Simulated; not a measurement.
## Energy of GeS (space group No. 131) less that of GeS (space group No. 62), by level of theory

No measured value is used here. The No. 131 phase is a hypothetical PtS-type structure; No. 62 is the layered structure that GeS takes in nature.

Q: Put these levels in order of the energy of GeS (space group No. 131) less that of GeS (space group No. 62) that they give for GeS, smallest first: PBE, PBE-D3(BJ), PBEsol.

A: PBEsol (348 meV/atom), PBE (356 meV/atom), PBE-D3(BJ) (389 meV/atom)

PBE-D3(BJ): a distance lies near a switch of the dispersion term, which can move the cell. Each level is taken at its own relaxed cell. The program's density-functional and Hartree–Fock values are scalar-relativistic unless marked +SOC, with PAW data made under PBE.
